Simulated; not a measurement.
The reference is MgTe in the wurtzite structure (space group P6_3mc, No. 186).

```yaml
crystal:
  lattice:
    - [4.56143, 0.00000, 0.00000]
    - [-2.28071, 3.95031, 0.00000]
    - [0.00000, 0.00000, 7.41192]
  atoms:
    - { symbol: Mg, position: [0.33333, 0.66667, 0.99959] }
    - { symbol: Mg, position: [0.66667, 0.33333, 0.49959] }
    - { symbol: Te, position: [0.33333, 0.66667, 0.37641] }
    - { symbol: Te, position: [0.66667, 0.33333, 0.87641] }
```

Cartesian axes are those of the cell as printed.

Method: PBEsol, PAW, 420 eV (scalar-relativistic without spin-orbit coupling).

For the base:

| Item | Value |
|---|---|
| Valence-band top at Γ | 0.00, -0.02, -0.02 eV |
| Electron mass | 0.15 mₑ along c, 0.17 mₑ across (at Γ) |

One thing is altered: a pure shear with ε_xz = ε_zx = 0.0067, atoms relaxed at fixed cell.

**Question.** Estimate the effect on the valence-band top at Γ.

**Answer.** The valence-band top at Γ (three highest levels, from the VBM) changes from 0.00, -0.02, -0.02 eV to 0.00, -0.04, -0.06 eV.

**Question.** What does the calculation give for the electron mass after the change?

**Answer.** The electron mass stays at 0.15 mₑ along c, 0.17 mₑ across (at Γ).

Spin-orbit coupling, missing from these runs, splits the valence-band top of tellurides by far more than the spacings given here, so the real levels at Γ differ. The levels and masses belong to the bands next to the band gap. Only the changed cell carries an imposed strain. Effective masses come from finite differences of ±0.01 Å⁻¹. Stability against distortions was not tested.
